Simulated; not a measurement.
The parent structure is WOF4 (space group I4, No. 79; a = 7.2103 Å, c = 3.9344 Å; a cell from a computed database, its experimental status unchecked; made of chains).

Method: Kohn–Sham DFT with the PBEsol functional, run with PAW and 420 eV plane waves, no spin-orbit coupling.

Before the change:

```
Property                           Result
-----------------------------  ----------
Density                        4.48 g/cm³
Shortest interatomic distance     1.734 Å
c/a ratio                           0.546
```

Now apply this change: a hydrostatic pressure of 4.5 GPa.

How does this affect the density, shortest interatomic distance and c/a ratio?

The density grows by 1.80 g/cm³, from 4.48 g/cm³ to 6.28 g/cm³; the shortest interatomic distance drops by 0.002 Å to 1.732 Å; the c/a ratio grows by 0.090, from 0.546 to 0.636.

Load acts through the strain it causes; cell and atoms are relaxed under it. Stability against distortions was not tested. No dispersion term is included in the PBEsol runs, though dispersion is much of what holds the chains together. The cell before the change is therefore probably too wide between the chains, and the changes in density and c/a ratio are probably overestimated.
